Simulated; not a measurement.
The parent structure is Si in the diamond structure (space group Fd-3m, No. 227; a = 5.4441 Å).

The values are results of r2SCAN, no spin-orbit coupling, earlier PAW set, not measurements.

Before the change:

- Smallest direct gap = 2.74 eV

Modification: a hydrostatic pressure of 10 GPa.

Question: Estimate the effect on the smallest direct gap and the mean deformation potential of the fundamental (indirect) gap, ΔEg/Δln V.

Answer: The smallest direct gap grows by 0.03 eV to 2.77 eV; the fundamental (indirect) gap shrinks from 0.78 to 0.61 eV, so its mean deformation potential ΔEg/Δln V is +1.9 eV.

Load acts through the strain it causes; cell and atoms are relaxed under it. Stability against distortions was not tested. Tetrahedral semiconductors of this kind turn to denser phases somewhere between about 1 and 50 GPa; those were not computed, so compressed cells here can lie past the real transition.
